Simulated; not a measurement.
## SnO2: response to strain

Base system: SnO₂ in the rutile structure (space group P4_2/mnm, No. 136).

```yaml
crystal:
  lattice:
    - [4.82757, 0.00000, 0.00000]
    - [0.00000, 4.82757, 0.00000]
    - [0.00000, 0.00000, 3.23813]
  atoms:
    - { symbol: Sn, position: [0.00000, 0.00000, 0.00000] }
    - { symbol: Sn, position: [0.50000, 0.50000, 0.50000] }
    - { symbol: O, position: [0.30658, 0.30658, 0.00000] }
    - { symbol: O, position: [0.80658, 0.19342, 0.50000] }
    - { symbol: O, position: [0.19342, 0.80658, 0.50000] }
    - { symbol: O, position: [0.69342, 0.69342, 0.00000] }
```

Cartesian axes are those of the cell as printed.

Strains are applied to the cell and any free atomic positions relax.

Level of theory: PBE, PAW, 420 eV (no spin-orbit coupling).

Notes on the quantities. energy relative to the base: free energy F.

```json
[
 {"variant": "base", "energy relative to the base": "0 meV/atom", "electron mass": "0.16 mₑ along c, 0.17 mₑ across (at Γ)", "shortest interatomic distance": "208.9 pm", "band gap": "0.68 eV"},
 {"variant": "uniaxial strain ε_xx = +0.60 %", "energy relative to the base": "+0.3 meV/atom", "electron mass": "0.15 mₑ along z, 0.17 mₑ across (at Γ)", "shortest interatomic distance": "209.1 pm", "band gap": "0.63 eV"},
 {"variant": "uniaxial strain ε_xx = +1.20 %", "energy relative to the base": "+1.2 meV/atom", "electron mass": "0.15 mₑ along z, 0.16 mₑ across (at Γ)", "shortest interatomic distance": "209.3 pm", "band gap": "0.58 eV"},
 {"variant": "uniaxial strain ε_xx = +1.80 %", "energy relative to the base": "+2.6 meV/atom", "electron mass": "0.15 mₑ along z, 0.16 mₑ across (at Γ)", "shortest interatomic distance": "209.5 pm", "band gap": "0.54 eV"},
 {"variant": "uniaxial strain ε_xx = +2.40 %", "energy relative to the base": "+4.6 meV/atom", "electron mass": "0.15 mₑ along z, 0.16 mₑ across (at Γ)", "shortest interatomic distance": "209.7 pm", "band gap": "0.50 eV"},
 {"variant": "uniaxial strain ε_xx = +3.00 %", "energy relative to the base": "+7.1 meV/atom", "electron mass": "0.16 mₑ along x, 0.16 mₑ along y, 0.15 mₑ along z (at Γ)", "shortest interatomic distance": "209.8 pm", "band gap": "0.47 eV"}
]
```

Effective masses come from finite differences of ±0.01 Å⁻¹. Whether these cells are dynamically stable was not tested.
